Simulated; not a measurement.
# Unnamed-code run on MgTe (F-43m, 2 atoms in the cell): self-consistent single point

Computed with PBE0, PAW files made with PBE (plane waves; the unnamed code).

Input as run:

Unnamed-code input:
```yaml
crystal:
  lattice:
    - [0.000000, 3.205821, 3.205821]
    - [3.205821, 0.000000, 3.205821]
    - [3.205821, 3.205821, 0.000000]
  atoms:
    - { symbol: Mg, position: [0.000000, 0.000000, 0.000000] }
    - { symbol: Te, position: [0.750000, 0.750000, 0.750000] }
basis:
  ecutwfc: 420.0 eV
kpoints:
  mp_grid: { grid: [7, 7, 7] }
hamiltonian:
  xc: pbe0
  pseudopotentials: { paw: { folder: ./paw }, kind: paw }
scf:
  occupations: { method: fixed }
output:
  forces: true
  eigenvalues: true
  stress: true
```

Log, with long lists cut:

```
WARN output.stress: scf.convergence.dr2_threshold = 1e-7 eV (the SCF's general default) is looser than the 2e-10 eV advised for a printed stress (1e-10 eV for …
WARN output.stress: scf.exx.energy_threshold = 1e-6 eV is looser than the 2e-8 eV advised for a stress under a hybrid functional (1e-8 eV for each atom of the …
WARN dft: RAYON_NUM_THREADS=1 ignored (pool sized by the plan → 1); use --threads N
Pseudopotentials: kind: paw
Pseudopotential: Mg, paw, valence charge 10
Pseudopotential: Te, paw, valence charge 16
davidson cushion auto → on  (no smearing: the cushion is to keep the highest requested band from converging to the state above it …
Crystal: 2 atoms, lattice volume = 65.894 Å³
Basis set: ecut = 420 eV, 1243 PW (Γ), exchange–correlation on 64×64×64 points (8 copies of the dense FFT grid, shifted against one another)
Bands: 17, of which v1, the nominal top of the filled ones, is band 13 counted from 1 (12 counted from 0)
Symmetry: 24 space group operations
Space group: F-43m (ITA 216), of the structure as read, at distance tolerance 4.0e-5 Å
k-points: 20 of 343 (time reversal used)
PAW frozen core: Mg, regenerated for the run's functional, and the local potential with it
PAW frozen core: Te, regenerated for the run's functional, and the local potential with it
Initial density: superposition of atomic densities (chi_scale 0.1, normalization cell, long waves kept (reshape's long-wave potential 0.00 eV rms))
Initial wavefunctions: pseudopotential atomic-orbital guess
Eigensolver: davidson
Functional: x = pbe(κ = 0.804, μ = 0.2195149727645171), c = pbe(β = 0.06672455060314922), warm-up for x = 0.75 pbe(κ = 0.804, μ = 0.2195149727645171) + 0.25 exact, c = pbe(β = 0.06672455060314922)
   [... inner SCF lines left out ...]
SCF 1 stopped early in 4 iterations: F = -8905.602491 eV  dr2 = 2.17e-4
Functional: x = 0.75 pbe(κ = 0.804, μ = 0.2195149727645171) + 0.25 exact, c = pbe(β = 0.06672455060314922)
Exchange kernel: α = 0.2500, full range, Wigner–Seitz truncation, v(0) = 27712.3541 eV·Å³, q-mesh 7×7×7, nearest image of the exchange supercell L = 31.74 Å, …
SCF 2 stopped early in 5 iterations: F = -8909.884301 eV  dr2 = 2.82e-6
hybrid outer 1: dexx = +5.307e-3 eV, tail = 4.11e-5 eV
Exchange kernel: α = 0.2500, full range, Wigner–Seitz truncation, v(0) = 27712.3541 eV·Å³, q-mesh 7×7×7, nearest image of the exchange supercell L = 31.74 Å, …
SCF 3 converged in 3 iterations: F = -8909.884204 eV  dr2 = 7.18e-9
hybrid outer 2: dexx = +2.560e-7 eV, tail = 3.98e-8 eV, Δε = 3.06e-3 eV (about 2.11e-4 eV left of the loop's levels)
hybrid SCF converged: 2 outer / 8 inner (+4 warm-up), last move |dexx| = 2.56e-7 eV, tail = 3.98e-8 eV
Stability not checked (fock_operator)
Free energy (F): -8909.884204 eV
Frozen-core exchange: fock
Harris-Foulkes:  -8909.884204 eV  (|F-HF|=5.92e-9)
Internal energy: -8909.884204 eV  (E = F + TS)
E sigma→0 (E₀):  -8909.884204 eV
Fermi energy:    3.626502 eV
--- Per-component energies (eV) ---
  E_band       = -741.361192
  E_kinetic    = 242.747716
  E_local      = -3744.084328  (includes V_loc(G=0)·N_el)
  E_nonlocal   = 261.130830
  E_hartree    = 1580.451479
  E_xc         = -114.390171
  E_vxc        = -104.738205  (∫ρ·V_xc dr)
  E_exx        = -107.475368  (= α·E_x^exact, valence–valence)
  E_paw        = -4907.037933  (= ΣΔE_a)
  E_vpaw       = -342.371800  (= ΣTr[D̂ρ^β])
  E_aug_tail   = -0.000065  (compensation charges beyond the density's cutoff)
  E_ewald      = -2121.023620
  E_core_change = -0.202744  (= ΣΔE_core)
  E_smearing   = -0.000000  (= −TS)
  E_closure    = 0.000000  (closes the sum)
  Σ components = -8909.884204   (vs F -8909.884204, Δ=0.00e0)
--- Forces (eV/Å), atoms counted from 1 ---
  atom   1  Mg    -0.00000000     0.00000000     0.00000000
  atom   2  Te     0.00000000    -0.00000000     0.00000000
  max |Σ_I F_I| component: 9.25e-17 eV/Å
--- Stress (GPa, compression-positive) ---
        0.917239       0.000000      -0.000000
        0.000000       0.917239       0.000000
       -0.000000       0.000000       0.917239
  P = ⅓ Tr σ = 0.9172 GPa (9.172 kbar)
  The stress holds the Pulay correction. Without it, at fixed plane waves, as pw.x and ABINIT print it: P = 0.9010 GPa
--- Band table (eV; the first three rows and the last of 20) ---
  k-point 0: bands = ["-76.5230", "-41.4146", "-41.4146", "-41.4146", "-33.7509", "-33.7509", "-33.7509", "-33.7415", "-33.7415", "-7.6845", "3.6265", "3.6265", "3.6265", "7.6498", "10.7480", "10.7480", "10.7480"]
  k-point 1: bands = ["-76.5230", "-41.4147", "-41.4146", "-41.4146", "-33.7509", "-33.7508", "-33.7508", "-33.7415", "-33.7415", "-7.5682", "2.6022", "3.5234", "3.5234", "8.4307", "10.7202", "10.9792", "10.9792"]
  k-point 2: bands = ["-76.5230", "-41.4149", "-41.4147", "-41.4147", "-33.7509", "-33.7507", "-33.7507", "-33.7414", "-33.7414", "-7.2785", "1.0672", "3.3156", "3.3156", "8.6593", "11.0551", "11.0551", "11.8385"]
  k-point 19: bands = ["-76.5230", "-41.4150", "-41.4150", "-41.4149", "-33.7511", "-33.7506", "-33.7502", "-33.7413", "-33.7411", "-6.7317", "0.5686", "1.3853", "2.2659", "9.3091", "10.8908", "11.9336", "12.2373"]
```

The run converged, with 12 iterations in all over 3 SCF loops.

The starting cell comes from a database of computed structures (which also holds hypothetical and non-ambient phases and stackings), without a prior relaxation at this level. Its lattice was rescaled by a random factor within 2.5 % of one. Spin-orbit coupling is off. The unnamed code's pressure includes its estimate of the finite-basis (Pulay) stress.

Cost on one core of a shared machine: roughly 80 s.
